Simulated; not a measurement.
```xyz
28
Lattice="4.0512 0.0000 0.0000 0.0000 5.7272 0.0000 0.0000 0.0000 27.5776" Properties=species:S:1:pos:R:3 pbc="T T T"
Al     0.0000    -0.0355     0.0057
As     2.0256     1.4112     0.0337
Al     2.0256     2.8359     2.0624
As     0.0000     4.2728     2.0490
Al     0.0000    -0.0267     4.0801
As     2.0256     1.4049     4.0860
Al     2.0256     2.8380     6.1088
As     0.0000     4.2698     6.1088
Al     0.0000    -0.0267     8.1376
As     2.0256     1.4049     8.1317
Al     2.0256     2.8359    10.1553
As     0.0000     4.2728    10.1687
Al     0.0000    -0.0355    12.2120
As     2.0256     1.4112    12.1840
Ga     2.0256     2.9143    14.1773
P      0.0000     4.2931    14.1547
Ga     0.0000     0.0450    16.0632
P      2.0256     1.4397    16.0747
Ga     2.0256     2.9077    17.9847
P      0.0000     4.3080    17.9803
Ga     0.0000     0.0428    19.8976
P      2.0256     1.4439    19.8976
Ga     2.0256     2.9077    21.8105
P      0.0000     4.3080    21.8150
Ga     0.0000     0.0450    23.7320
P      2.0256     1.4397    23.7205
Ga     2.0256     2.9143    25.6180
P      0.0000     4.2931    25.6405
```

Values marked by level come from PBE (plane waves to 420 eV, PAW); HSE06 (plane waves to 420 eV, PAW). Geometries and values that name no level are of the first. No spin–orbit coupling; PBE gaps are too small against experiment. Its k-point mesh 6×4×1, Fermi–Dirac width 0.01 eV. HSE06 ran on meshes of its own (5×4×5); its edges and gaps are taken over the mesh and over extra points off it, mostly where PBE has its edges.

Task: This cell holds two materials in layers. Name them, and give its gap and band alignment.

Result: A (110) superlattice of 7 layers of AlAs and 7 of GaP (both in the zinc blende type), in-plane lattice that of AlAs; the cell holds Al7As7Ga7P7. Offsets are the edge of GaP less that of AlAs.
- strain of bulk GaP held on this lattice, in plane and along the normal = +4.05 and +4.01 %, then -1.63 %
- PBE gap of the superlattice over the mesh and listed points off it = 1.12 eV
- valence offset, GaP less AlAs (PBE) = +0.24 eV
- conduction offset, GaP less AlAs (PBE) = -0.49 eV
- alignment (PBE) = type I (straddling)
- valence offset, GaP less AlAs (HSE06 edges on the PBE line-up) = +0.26 eV
- conduction offset, GaP less AlAs (HSE06 edges on the PBE line-up) = -0.24 eV
- alignment (HSE06 edges on the PBE line-up) = type I (straddling)
